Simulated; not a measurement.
**What Al interstitial (started 1.59 Å from the nearest host atom) does to AlRu**

Take an 18-atom supercell of AlRu in the CsCl type structure (space group Pm-3m, No. 221; a = 2.976 Å) at its relaxed geometry as the base.

Modification: one Al atom is added in an open site, starting 1.59 Å from the nearest host atom, atoms relaxed at fixed cell.

Computed with plane-wave PAW DFT at the PBEsol level (unnamed code 420 eV), scalar-relativistic without spin-orbit coupling. k-mesh 6×6×6 (Γ-centred); smearing 0.05 eV (Fermi–Dirac).

* **Largest displacement of a host atom from its site in the perfect cell**: about 1.0 Å
* **Final site of the added atom**: its four nearest neighbours are two Al at 2.10 and 2.46 Å and two Ru at 2.18 and 2.19 Å

Final structure:

```yaml
crystal:
  lattice:
    - [2.97633, 0.00000, 5.95265]
    - [5.95265, 2.97633, 0.00000]
    - [0.00000, 5.95265, 2.97633]
  atoms:
    - { symbol: Al, position: [0.98155, 0.98579, 0.02019] }
    - { symbol: Al, position: [0.32504, 0.35300, 0.32700] }
    - { symbol: Al, position: [0.64256, 0.06614, 0.47717] }
    - { symbol: Al, position: [0.11746, 0.48130, 0.77450] }
    - { symbol: Al, position: [0.59737, 0.23347, 0.87453] }
    - { symbol: Al, position: [0.46154, 0.73807, 0.12017] }
    - { symbol: Al, position: [0.90766, 0.56585, 0.21406] }
    - { symbol: Al, position: [0.25395, 0.86612, 0.56781] }
    - { symbol: Al, position: [0.67118, 0.65355, 0.68070] }
    - { symbol: Ru, position: [0.23305, 0.16826, 0.11553] }
    - { symbol: Ru, position: [0.52371, 0.47590, 0.50653] }
    - { symbol: Ru, position: [0.97275, 0.29919, 0.63843] }
    - { symbol: Ru, position: [0.28944, 0.60961, 0.94744] }
    - { symbol: Ru, position: [0.74473, 0.36782, 0.07981] }
    - { symbol: Ru, position: [0.60606, 0.92024, 0.25638] }
    - { symbol: Ru, position: [0.05527, 0.74337, 0.38818] }
    - { symbol: Ru, position: [0.34587, 0.05104, 0.77905] }
    - { symbol: Ru, position: [0.83422, 0.85148, 0.81494] }
    - { symbol: Al, position: [0.93657, 0.15315, 0.41760] }
```

In so small a cell the defect repeats every few ångströms: this is an ordered compound, not a dilute defect. The defect cell started without symmetry (P1) and relaxed into one with inversion symmetry (P-1); other starting sites may end elsewhere. The final runs are not spin-polarised. The defect cell is not spin-polarised.
